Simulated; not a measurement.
Functionals compared on the clean (111) surface of rock-salt TiN (2x2 cell, cut with N planes on both faces), in the program (plane waves, PAW). The structure was relaxed with PBE; the other rows are single points on it. Cutoff 420 eV (500 eV for r2SCAN).

Host crystal: rock-salt TiN, a metal or without a clear band gap (PBE).

Model: 28-atom slab of overall composition Ti3N4, not TiN (the extra N plane takes up the electrons that make bulk TiN a metal, so the slab has a gap), 6.9 Å thick at the start (thin: gaps and levels are the slab's own), 5x5x1 mesh, Fermi-Dirac 0.1 eV, dipole correction, 12 atoms held, the rest relaxed; start symmetry kept, larger cells not searched; no spin, no spin-orbit, no U. These notes are the PBE run's.

```json
[
 {"functional": "PBE", "gap of the slab on its k-mesh (eV)": "1.09", "highest filled level below the top vacuum level (eV)": "7.64", "rough cost of the single point": "–"},
 {"functional": "RPBE", "gap of the slab on its k-mesh (eV)": "1.11", "highest filled level below the top vacuum level (eV)": "7.51", "rough cost of the single point": "about 50 core-seconds (a rough figure)"},
 {"functional": "r2SCAN", "gap of the slab on its k-mesh (eV)": "1.34", "highest filled level below the top vacuum level (eV)": "8.05", "rough cost of the single point": "roughly 110 core-seconds"}
]
```

The program is a first-principles code.
